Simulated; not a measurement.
```yaml
crystal:
  lattice:
    - [5.46386, -0.00144, -0.26491]
    - [5.46291, 10.93830, -0.35415]
    - [-2.00848, -0.26247, 32.33851]
  atoms:
    - { symbol: Si, position: [0.98318, 0.98967, 0.08055] }
    - { symbol: Si, position: [0.21550, 0.23632, 0.07814] }
    - { symbol: Si, position: [0.48038, 0.49074, 0.07440] }
    - { symbol: Si, position: [0.74648, 0.74088, 0.07632] }
    - { symbol: Si, position: [0.92506, 0.15802, 0.04227] }
    - { symbol: Si, position: [0.44975, 0.31457, 0.04121] }
    - { symbol: Si, position: [0.46525, 0.66042, 0.03727] }
    - { symbol: Si, position: [0.99578, 0.81788, 0.04189] }
    - { symbol: Si, position: [0.53535, 0.99221, 0.16641] }
    - { symbol: Si, position: [0.77620, 0.24354, 0.16010] }
    - { symbol: Si, position: [0.03460, 0.49365, 0.16385] }
    - { symbol: Si, position: [0.28771, 0.74242, 0.15997] }
    - { symbol: Si, position: [0.61906, 0.10964, 0.12115] }
    - { symbol: Si, position: [0.87901, 0.37263, 0.11970] }
    - { symbol: Si, position: [0.13338, 0.61079, 0.11915] }
    - { symbol: Si, position: [0.39769, 0.87095, 0.12039] }
    - { symbol: Si, position: [0.08254, 0.99728, 0.24782] }
    - { symbol: Si, position: [0.33683, 0.24702, 0.24724] }
    - { symbol: Si, position: [0.58609, 0.49631, 0.24700] }
    - { symbol: Si, position: [0.83774, 0.74791, 0.24747] }
    - { symbol: Si, position: [0.17347, 0.12269, 0.20532] }
    - { symbol: Si, position: [0.43807, 0.36817, 0.20458] }
    - { symbol: Si, position: [0.68137, 0.62240, 0.20495] }
    - { symbol: Si, position: [0.94557, 0.86744, 0.20497] }
    - { symbol: Si, position: [0.62715, 0.00353, 0.33289] }
    - { symbol: Si, position: [0.89859, 0.24883, 0.33226] }
    - { symbol: Si, position: [0.13486, 0.50177, 0.33197] }
    - { symbol: Si, position: [0.39127, 0.75070, 0.33192] }
    - { symbol: Si, position: [0.73459, 0.12371, 0.29052] }
    - { symbol: Si, position: [0.98889, 0.37396, 0.28943] }
    - { symbol: Si, position: [0.23779, 0.62345, 0.28972] }
    - { symbol: Si, position: [0.48575, 0.87596, 0.28964] }
    - { symbol: Si, position: [0.17452, 0.00065, 0.41772] }
    - { symbol: Si, position: [0.45840, 0.25881, 0.41721] }
    - { symbol: Si, position: [0.68524, 0.50333, 0.41632] }
    - { symbol: Si, position: [0.94449, 0.75784, 0.41703] }
    - { symbol: Si, position: [0.29060, 0.12806, 0.37812] }
    - { symbol: Si, position: [0.54156, 0.37821, 0.37229] }
    - { symbol: Si, position: [0.79109, 0.62857, 0.37561] }
    - { symbol: Si, position: [0.03272, 0.87854, 0.37262] }
    - { symbol: Si, position: [0.59758, 0.04797, 0.49636] }
    - { symbol: Si, position: [0.13269, 0.21841, 0.49756] }
    - { symbol: Si, position: [0.14378, 0.53888, 0.49784] }
    - { symbol: Si, position: [0.59885, 0.72496, 0.50165] }
    - { symbol: Si, position: [0.84328, 0.13222, 0.46266] }
    - { symbol: Si, position: [0.09158, 0.37996, 0.45705] }
    - { symbol: Si, position: [0.34463, 0.63334, 0.46077] }
    - { symbol: Si, position: [0.58547, 0.88096, 0.45837] }
    - { symbol: Zr, position: [0.25565, 0.29899, 0.57706] }
    - { symbol: Zr, position: [0.96140, 0.64167, 0.57757] }
    - { symbol: Zr, position: [0.65446, 0.98743, 0.57975] }
    - { symbol: Zr, position: [0.93015, 0.16402, 0.61853] }
    - { symbol: Zr, position: [0.65053, 0.48260, 0.61731] }
    - { symbol: Zr, position: [0.31373, 0.80553, 0.61341] }
    - { symbol: O, position: [0.65221, 0.15470, 0.57291] }
    - { symbol: O, position: [0.29369, 0.50420, 0.54744] }
    - { symbol: O, position: [0.97936, 0.80964, 0.57216] }
    - { symbol: O, position: [0.22482, 0.13158, 0.58211] }
    - { symbol: O, position: [0.89763, 0.47230, 0.57362] }
    - { symbol: O, position: [0.53442, 0.76005, 0.55371] }
    - { symbol: O, position: [0.55635, 0.33954, 0.61603] }
    - { symbol: O, position: [0.28244, 0.63488, 0.62022] }
    - { symbol: O, position: [0.97873, 0.98175, 0.62063] }
    - { symbol: O, position: [0.06054, 0.31363, 0.63125] }
    - { symbol: O, position: [0.74799, 0.65110, 0.62876] }
    - { symbol: O, position: [0.50341, 0.92689, 0.62587] }
    - { symbol: Zr, position: [0.21612, 0.30432, 0.69412] }
    - { symbol: Zr, position: [0.87029, 0.64120, 0.69409] }
    - { symbol: Zr, position: [0.54188, 0.96793, 0.69068] }
    - { symbol: Zr, position: [0.87856, 0.13720, 0.73121] }
    - { symbol: Zr, position: [0.53553, 0.47733, 0.73168] }
    - { symbol: Zr, position: [0.20777, 0.80869, 0.73225] }
    - { symbol: O, position: [0.56256, 0.13812, 0.68338] }
    - { symbol: O, position: [0.21793, 0.47342, 0.68838] }
    - { symbol: O, position: [0.89119, 0.80473, 0.68920] }
    - { symbol: O, position: [0.08444, 0.13961, 0.68190] }
    - { symbol: O, position: [0.73067, 0.48578, 0.68226] }
    - { symbol: O, position: [0.39656, 0.80821, 0.68082] }
    - { symbol: O, position: [0.53450, 0.30546, 0.73716] }
    - { symbol: O, position: [0.19029, 0.64199, 0.73909] }
    - { symbol: O, position: [0.84993, 0.97686, 0.73713] }
    - { symbol: O, position: [0.00472, 0.31147, 0.74269] }
    - { symbol: O, position: [0.65927, 0.64997, 0.74353] }
    - { symbol: O, position: [0.33535, 0.97399, 0.74237] }
    - { symbol: Zr, position: [0.11536, 0.31538, 0.80758] }
    - { symbol: Zr, position: [0.78547, 0.64698, 0.80817] }
    - { symbol: Zr, position: [0.45104, 0.97634, 0.80805] }
    - { symbol: Zr, position: [0.77868, 0.14642, 0.84518] }
    - { symbol: Zr, position: [0.45181, 0.48244, 0.84576] }
    - { symbol: Zr, position: [0.12159, 0.81288, 0.84861] }
    - { symbol: O, position: [0.46093, 0.14392, 0.80193] }
    - { symbol: O, position: [0.13533, 0.47902, 0.80053] }
    - { symbol: O, position: [0.80239, 0.81442, 0.80267] }
    - { symbol: O, position: [0.98313, 0.14581, 0.79617] }
    - { symbol: O, position: [0.65526, 0.48113, 0.79591] }
    - { symbol: O, position: [0.32306, 0.81346, 0.79813] }
    - { symbol: O, position: [0.43497, 0.31571, 0.85139] }
    - { symbol: O, position: [0.10619, 0.64705, 0.85071] }
    - { symbol: O, position: [0.76414, 0.98151, 0.85511] }
    - { symbol: O, position: [0.89954, 0.32524, 0.85713] }
    - { symbol: O, position: [0.59698, 0.64525, 0.85898] }
    - { symbol: O, position: [0.24024, 0.98347, 0.85817] }
    - { symbol: Zr, position: [0.99004, 0.32607, 0.92181] }
    - { symbol: Zr, position: [0.67388, 0.65257, 0.92599] }
    - { symbol: Zr, position: [0.33535, 0.00724, 0.92274] }
    - { symbol: Zr, position: [0.72477, 0.15225, 0.96147] }
    - { symbol: Zr, position: [0.35607, 0.48959, 0.96292] }
    - { symbol: Zr, position: [0.96550, 0.84033, 0.95873] }
    - { symbol: O, position: [0.36277, 0.17819, 0.92101] }
    - { symbol: O, position: [0.05575, 0.47690, 0.92047] }
    - { symbol: O, position: [0.65873, 0.82895, 0.91834] }
    - { symbol: O, position: [0.90518, 0.15821, 0.90849] }
    - { symbol: O, position: [0.54439, 0.49971, 0.91159] }
    - { symbol: O, position: [0.24047, 0.78224, 0.91281] }
    - { symbol: O, position: [0.32144, 0.33879, 0.98922] }
    - { symbol: O, position: [0.99963, 0.65787, 0.96496] }
    - { symbol: O, position: [0.62975, 0.00455, 0.96914] }
    - { symbol: O, position: [0.75655, 0.32694, 0.96501] }
    - { symbol: O, position: [0.52107, 0.62369, 0.98445] }
    - { symbol: O, position: [0.09942, 0.98654, 0.96123] }
```

The first 48 atoms are the substrate (Si), the rest the film (ZrO2-t).

These are PBE (plane waves to 420 eV, PAW) values and carry that method's errors. No spin–orbit coupling; PBE gaps are too small against experiment. Its k-point mesh 5×2×1, Fermi–Dirac width 0.05 eV.

**Question.** Describe the bonding at the interfaces.

**Answer.** A periodic stack without vacuum, tetragonal ZrO2 (1 0 0) on silicon (0 0 1) (film strained to the substrate, started from cuts of the bulks and a machine-learned relaxation; slabs Si48 and Zr24O48): substrate slab Si48, film Zr24O48, surface cells [[0, -1], [4, 1]] and [[0, -1], [3, -1]], film strained by +0.7 and +3.5 %, outermost planes Si/Si and OZr/OZr as cut, which need not be the usual terminations.
| Item | Value |
|---|---|
| interface area | 59.8 Å² |
| period | 32.20 Å |
| heights between the nearest atoms of the two slabs at the two interfaces | 1.47 and 1.55 Å |
| Si–Zr contacts across the interfaces within 1.22 times the sum of covalent radii | 9, mean 2.96 Å |
| O–Si contacts across the interfaces within 1.22 times the sum of covalent radii | 4, mean 1.74 Å |
| spin-polarised check at this geometry | falls back to no moment |
